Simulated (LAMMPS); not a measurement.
System: a twist boundary about [110] in Ge (diamond structure), boundary plane (110), in-plane axes [1-11] of one grain along [-111] of the other.

Level of theory: classical force field (static), pair style tersoff, file SiCGe.tersoff (SiCGe.tersoff-Si(D)-Ge), run in LAMMPS.

| Property | Value |
|---|---|
| boundary energy (lowest found) | 1.07 J/m² |
| excess volume | 0.29 Å |
| Σ | 3 |
| rotation about the axis | 109.5 ° |
| disorientation (full cubic symmetry) | 60.00 ° |
| largest excess energy of an atom | 0.45 eV |
| lattice constant at 0 K | 5.657 Å |
| cost | around 80 core-seconds (rough) |

Potential: file SiCGe.tersoff of the LAMMPS distribution; its header cites Tersoff, Phys Rev B, 39, 5566 (1989).

Caution: the lowest energy was reached by 1 of 150 starts, so a lower structure may have been missed.
